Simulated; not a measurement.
Starting structure for Cl on the 1x1 (0001) surface of hcp Ti, one in a 1x1 cell, started at the site 'bridge Ti-Ti (span 2.9 Å)'.

```yaml
crystal:
  lattice:
    - [2.93864, 0.00000, 0.00000]
    - [-1.46932, 2.54493, 0.00000]
    - [0.00000, 0.00000, 26.00000]
  atoms:
    - { symbol: Ti, position: [0.66667, 0.33333, 0.36988] }
    - { symbol: Ti, position: [0.33333, 0.66667, 0.45305] }
    - { symbol: Ti, position: [0.66667, 0.33333, 0.54695] }
    - { symbol: Ti, position: [0.33333, 0.66667, 0.63012] }
    - { symbol: Cl, position: [0.33333, 0.16667, 0.71705] }
```

Level of theory: PBE (plane waves to 420 eV, PAW).

Slab: 5 atoms, 6.8 Å thick at the start under the adsorbate (thin: gaps and levels are the slab's own); k 12x12x1, smearing 0.1 eV, dipole-corrected; 2 atoms held, the rest relaxed; symmetry of the start imposed; no spin, no spin-orbit, no U, no dispersion correction. Held atoms (counted from 1): 1, 2.

### Question
Which atoms move most when this structure relaxes, how far, and what energy is gained?

### Answer
the energy falls by 1.13 eV. At the end it is bonded to 3 Ti. In PBE it is, or lies within 0.03 eV of, the lowest of the starts that converged. Moves over a fifth of the largest (Å, atoms counted from 1):

```
atom     Δx     Δy     Δz
----  -----  -----  -----
Cl5   -0.71  -0.41  -0.48
```

Path of the relaxation:

| step | E − E_final (eV) | largest force component (eV/Å) |
|---|---|---|
| 1 | 1.126 | 2.709 |
| 2 | 0.542 | 0.268 |
| 3 | 0.517 | 0.224 |
| 4 | 0.380 | 0.668 |
| 6 | 0.054 | 0.595 |
| 7 | 0.003 | 0.043 |
| 8 | 0.003 | 0.043 |
| 9 | 0.000 | 0.013 |
